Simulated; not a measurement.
A thermal frame of LiF (rock salt), cell Li32F32, started from the crystal [in the run: it stayed crystalline; mean temperature 881 K (target 840 K); density 2.42 g/cm³, volume +9 % from the start crystal's], from MD with r2SCAN at 840 K. Computed with r2SCAN (plane waves, PAW).

```yaml
plane_wave_cutoff: 500 eV
k-points: Γ only
Fermi-Dirac width: 0.072 eV
spin: not polarised; no spin-orbit coupling
```

A check of the k-sampling: on the last frame of the same run a denser mesh moved the r2SCAN forces by 0.003 eV/Å rms, the static pressure by -0.09 GPa and the free energy by -1 meV/atom.

```xyz
64
Lattice="8.2844 0.0000 0.0000 0.0000 8.2844 0.0000 0.0000 0.0000 8.2844" Properties=species:S:1:pos:R:3 pbc="T T T"
Li     0.0300    -0.3805     0.2835
Li    -0.0575     2.0746     2.2597
Li     2.1374    -0.1365     2.3307
Li     1.6317     2.2866    -0.0413
F      1.9848    -0.1068     0.4025
F      1.8445     2.2067     2.4721
F     -0.1464     0.0212     2.1545
F     -0.1179     2.3557     0.1887
Li    -0.2950    -0.0069     4.3826
Li    -0.2883     1.6493     6.4115
Li     1.9335     0.1488     6.3266
Li     1.7902     1.8557     4.3541
F      2.1848    -0.0893     4.4438
F      1.6167     2.0308     6.4702
F      0.0476    -0.1932     6.3014
F     -0.2070     1.9478     4.4574
Li    -0.2989     4.3353     0.2842
Li    -0.2780     6.0960     2.6711
Li     1.9489     4.0574     2.4017
Li     2.1485     6.3092     0.4163
F      2.2055     4.3475     0.3077
F      1.7311     6.3618     2.2249
F     -0.0281     4.1143     2.4482
F     -0.1397     6.1614     0.2848
Li     0.0874     3.9832     4.5713
Li    -0.3786     6.1553     6.6116
Li     2.5541     4.2310     6.6215
Li     1.7824     6.4925     4.5942
F      1.8652     3.9436     4.4039
F      2.2196     6.3985     6.4643
F      0.0136     4.4315     6.5619
F     -0.2695     6.2211     4.4080
Li     3.9006     0.2254    -0.0463
Li     3.6508     2.2199     2.0610
Li     6.0022     0.0597     2.1596
Li     6.2341     2.2556     0.6873
F      6.0399     0.1410     0.2501
F      6.1773     2.0350     2.4289
F      3.8759     0.2336     2.2840
F      3.9570     2.0830     0.1614
Li     3.9571    -0.1139     4.7764
Li     4.2341     1.9678     6.5490
Li     6.2488     0.0750     6.4950
Li     5.7279     1.9146     4.3981
F      6.0670     0.0291     4.4344
F      6.0533     2.1518     6.5300
F      4.1568     0.1287     6.6418
F      4.0306     1.9506     4.7165
Li     4.3852     4.1827     0.3169
Li     4.0479     6.2326     2.4628
Li     6.1095     4.3210     2.5030
Li     6.0113     6.0852     0.4724
F      6.0764     4.2737     0.6567
F      6.1872     6.1093     2.5022
F      3.9118     4.1615     2.6414
F      4.2392     6.3299     0.6193
Li     3.8133     3.9784     4.4669
Li     4.1270     6.3409     6.9421
Li     6.2920     3.9290     6.5178
Li     5.8886     6.0061     4.6133
F      6.0031     4.2117     4.6107
F      6.1676     6.2632     6.9339
F      4.5099     4.3814     6.7566
F      3.8861     6.2186     4.7003
```

Q: Give the forces on atoms 12, 19, 20, 33, 41, 55 (eV/Å), the static pressure (no kinetic part), the Kohn-Sham gap at the supercell's Γ point.

A: 
```
atom              Fx Fy Fz
----  --------------------
Li12     0.086 0.535 0.115
Li19    -0.367 0.617 0.006
Li20  -0.435 -0.381 -0.080
Li33    0.102 -0.074 2.568
Li41   0.533 -0.019 -0.533
F55    0.367 -0.137 -0.723
```
static pressure (no kinetic part): -1.57 GPa
Kohn-Sham gap at the supercell's Γ point: 8.26 eV
